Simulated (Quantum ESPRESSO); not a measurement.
# Parameter sweep on CaO (Fm-3m, 2 atoms in the cell)

```
CaO
1.0
    0.00000     2.38168     2.38168
    2.38168     0.00000     2.38168
    2.38168     2.38168     0.00000
Ca O
1 1
Cartesian
  0.00000   0.00000   0.00000
  2.38168   2.38168   2.38168
```

Base run A: PBEsol, GBRV 1.5 ultrasoft (PBESOL) pseudopotentials (Quantum ESPRESSO), self-consistent single point.

Its settings: ecutwfc = 40 Ry; ecutrho = 200 Ry; occupations = fixed; potentials = {Ca: ca_pbesol_v1.uspp.F.UPF, O: o_pbesol_v1.2.uspp.F.UPF}; K_POINTS = automatic 12 12 12 0 0 0; nbnd = 12; conv_thr = 1e-08 Ry; mixing_beta = 0.7.

The starting cell comes from a database of computed structures (which also holds hypothetical and non-ambient phases and stackings), without a prior relaxation at this level. Its lattice was rescaled by a random factor within 2.5 % of one.

ΔF is the free energy per atom less that of run A. 

Run A gave: pressure (GPa) 0.38; gap on the mesh (eV) 3.549; iterations 8.

Runs:
- B: diagonalization: default → cg
- C: diagonalization: default → paro
- D: diagonalization: default → rmm-davidson
- E: diagonalization: default → rmm-paro
- F: diago_david_ndim: default → 3
- G: diago_david_ndim: default → 4
- H: diago_full_acc: default → true

Q: Which runs reach the base run's state, and which is quickest in iterations?

A: Runs B, C, D, E, F, G, H reached the same state as A (within 1 meV/atom). The fewest iterations to that state were 7 (C, H); the most were 13.

```json
[
 {"run": "A", "ΔF (meV/atom)": "0.00", "pressure (GPa)": "0.38", "gap on the mesh (eV)": "3.549", "iterations": "8"},
 {"run": "B", "ΔF (meV/atom)": "0.00", "pressure (GPa)": "0.37", "gap on the mesh (eV)": "3.549", "iterations": "11"},
 {"run": "C", "ΔF (meV/atom)": "0.00", "pressure (GPa)": "0.40", "gap on the mesh (eV)": "3.549", "iterations": "7"},
 {"run": "D", "ΔF (meV/atom)": "0.00", "pressure (GPa)": "0.40", "gap on the mesh (eV)": "3.549", "iterations": "8"},
 {"run": "E", "ΔF (meV/atom)": "0.00", "pressure (GPa)": "0.37", "gap on the mesh (eV)": "3.549", "iterations": "13"},
 {"run": "F", "ΔF (meV/atom)": "0.00", "pressure (GPa)": "0.36", "gap on the mesh (eV)": "3.549", "iterations": "8"},
 {"run": "G", "ΔF (meV/atom)": "0.00", "pressure (GPa)": "0.36", "gap on the mesh (eV)": "3.549", "iterations": "8"},
 {"run": "H", "ΔF (meV/atom)": "0.00", "pressure (GPa)": "0.39", "gap on the mesh (eV)": "3.549", "iterations": "7"}
]
```
